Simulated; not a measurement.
**Variants of one calculation on a (100) slab of Mg2Ge (cut from a parent of space group no. 225; 12 atoms in the cell)**

```
CELL_PARAMETERS angstrom
      4.56182     0.00000     0.00000
     -4.56182     4.56182     0.00000
      0.00000     0.00000    23.14500
ATOMIC_POSITIONS crystal
  Ge 0.00000 0.00000 0.46560
  Ge 0.00000 0.50000 0.32802
  Ge 0.00000 0.00000 0.74077
  Ge 0.00000 0.50000 0.60318
  Mg 0.50000 0.00000 0.25923
  Mg 0.50000 0.50000 0.25923
  Mg 0.50000 0.50000 0.39682
  Mg 0.50000 0.00000 0.39682
  Mg 0.50000 0.00000 0.53440
  Mg 0.50000 0.50000 0.53440
  Mg 0.50000 0.50000 0.67198
  Mg 0.50000 0.00000 0.67198
```

Base run A: PBE, PAW files run with an electronic-structure code, self-consistent single point.

Its settings: basis.ecutwfc = 420 eV; kpoints.mp_grid.grid = 5 5 1; hamiltonian.xc = pbe; hamiltonian.pseudopotentials = {kind: paw} (the program's default PAW files); scf.occupations.method = gaussian; scf.occupations.width = 0.1 eV.

The starting cell comes from a database of computed structures (which also holds hypothetical and non-ambient phases and stackings), without a prior relaxation at this level. The slab is cut from that crystal, and its faces are unrelaxed. Its lattice was rescaled in the plane by a random factor within 2.5 % of one. Spin polarisation is off, though cut faces can carry moments; the slab shows no gap. The two faces of this cut differ, and no dipole correction was used.

ΔF is the free energy per atom less that of run A. A dash stands where there is no value to compare (another energy zero or no entropy term, no result, no spin, no clean gap, or a mesh too coarse for one). Absolute energies have different zeros for different potentials, functionals, Hubbard and dispersion terms and are not compared across them.

```tsv
run	change	ΔF (meV/atom)	largest force (eV/Å)	k-points	valence electrons
A	base	0.00	0.380	6	136
B	hamiltonian.dispersion: default → d4 [PBE-D4]	–	0.402	6	136
C	kpoints.mp_grid.grid: 5 5 1 → 6 6 1	0.91	0.394	10	136
D	1 x 2 x 1 supercell, mesh divided and rounded up; kpoints.mp_grid.grid: 5 5 1 → 5 3 1	-3.2	0.396	8	272
E	vacuum of 3 angstrom (first run: 12 Å)	-111.5	0.950	6	136
F	scf.mixing.algorithm: default (the program chose MSR1) → broyden; scf.mixing.beta: default → 0.5	0.00	0.379	6	136
G	scf.mixing.preconditioner: default (the program chose LDOS) → kerker; scf.mixing.q_tf: default → 1.5	0.00	0.380	6	136
```

Run B against A: The largest force goes from 0.380 to 0.402 eV/Å.

Run D against A: The free energy drops by 3.2 meV/atom and the largest force goes from 0.380 to 0.396 eV/Å. The supercell only repeats the same slab, so these changes come from the k-mesh, which is denser along the doubled axis after rounding up, and not from the cell's size.

Run C against A: The free energy is nearly the same (within 1 meV/atom) and the largest force goes from 0.380 to 0.394 eV/Å.

Keys are those of the program.
